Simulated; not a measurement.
## ZnF2: pressure series

The reference is ZnF2 in the rutile structure (space group P4_2/mnm, No. 136; a = 4.717 Å, c = 3.129 Å).

Cell and atoms are relaxed at each pressure.

Computed with PBEsol (PAW, no spin-orbit coupling).

Notes on the quantities. enthalpy: H = E + PV relative to the base's energy.

```json
[
 {"variant": "base", "lattice parameter a": "4.717 Å", "electron mass": "0.40 mₑ along c, 0.44 mₑ across (at Γ)", "enthalpy": "–"},
 {"variant": "pressure −2 GPa", "lattice parameter a": "4.758 Å", "electron mass": "0.40 mₑ along c, 0.44 mₑ across (at Γ)", "enthalpy": "-0.15 eV/atom"},
 {"variant": "pressure −1 GPa", "lattice parameter a": "4.737 Å", "electron mass": "0.40 mₑ along c, 0.44 mₑ across (at Γ)", "enthalpy": "-0.07 eV/atom"},
 {"variant": "pressure 0.9 GPa", "lattice parameter a": "4.701 Å", "electron mass": "0.40 mₑ along c, 0.44 mₑ across (at Γ)", "enthalpy": "+0.06 eV/atom"},
 {"variant": "pressure 2.1 GPa", "lattice parameter a": "4.681 Å", "electron mass": "0.40 mₑ along c, 0.44 mₑ across (at Γ)", "enthalpy": "+0.15 eV/atom"},
 {"variant": "pressure 4.5 GPa", "lattice parameter a": "4.644 Å", "electron mass": "0.41 mₑ along c, 0.44 mₑ across (at Γ)", "enthalpy": "+0.32 eV/atom"},
 {"variant": "pressure 9 GPa", "lattice parameter a": "4.583 Å", "electron mass": "0.41 mₑ along c, 0.44 mₑ across (at Γ)", "enthalpy": "+0.63 eV/atom"},
 {"variant": "pressure 15 GPa", "lattice parameter a": "4.515 Å", "electron mass": "0.41 mₑ along c, 0.44 mₑ across (at Γ)", "enthalpy": "+1.03 eV/atom"},
 {"variant": "pressure 22.5 GPa", "lattice parameter a": "4.442 Å", "electron mass": "0.42 mₑ along c, 0.45 mₑ across (at Γ)", "enthalpy": "+1.51 eV/atom"},
 {"variant": "pressure 30 GPa", "lattice parameter a": "[?]", "electron mass": "0.42 mₑ along c, 0.45 mₑ across (at Γ)", "enthalpy": "+1.97 eV/atom"}
]
```

**Question.** Fill in the withheld entries from the trend.

**Answer.** 
- pressure 30 GPa, lattice parameter a: 4.379 Å

The levels and masses belong to the bands next to the band gap. Load acts through the strain it causes; cell and atoms are relaxed under it. Effective masses come from finite differences of ±0.01 Å⁻¹. No phonon test of stability was made. No other phases were tried under pressure.
